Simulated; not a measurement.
# Cd(S,Se): Cd8S3Se5

A 16-atom cell of Cd(S,Se) started in the wurtzite structure, site fractions S 0.375, Se 0.625, short-range order -0.07 in the first shell of the mixed sites (0 is random, a negative value favours unlike neighbours), space group Pm at the end.

The mixing enthalpy is taken against the end members in the wurtzite type, relaxed in the same cell and mesh.

The numbers are results of PBE (plane waves to 420 eV, PAW), not measurements. No spin–orbit coupling; PBE gaps are too small against experiment. Its k-point mesh 3×4×4, Fermi–Dirac width 0.01 eV.

| Item | Result |
|---|---|
| volume per atom | 28.31 Å³ |
| Cd–Se bonds | 2.672 Å on average, from 2.659 to 2.696 (20) |
| Cd–S bonds | 2.587 Å on average, from 2.571 to 2.600 (12) |
| mixing enthalpy per site of the mixed sublattice | 12 meV |
| departure of the mean lattice parameter from Vegard's line | under 0.15 %, inside the noise of the relaxations |
| PBE gap over the mesh and listed points off it | 0.66 eV |
| gap bowing from this cell (PBE) | 0.4 eV |

```
CELL_PARAMETERS angstrom
      8.62529     0.00000     0.00000
      0.00000     7.46674    -0.00042
      0.00000    -0.00040     7.03297
ATOMIC_POSITIONS crystal
  Cd 0.00746 0.33792 0.99207
  Cd 0.49254 0.33792 0.99207
  Cd 0.25000 0.83587 0.99261
  Cd 0.75000 0.82164 0.99258
  Cd 0.25000 0.16655 0.51167
  Cd 0.75000 0.16629 0.49593
  Cd 0.49905 0.66695 0.51231
  Cd 0.00095 0.66695 0.51231
  Se 0.00247 0.33508 0.37355
  Se 0.49753 0.33508 0.37355
  Se 0.25000 0.83407 0.37515
  Se 0.75000 0.82891 0.37409
  S  0.25000 0.16600 0.87727
  Se 0.75000 0.16578 0.87644
  S  0.49681 0.66750 0.87820
  S  0.00319 0.66750 0.87820
```
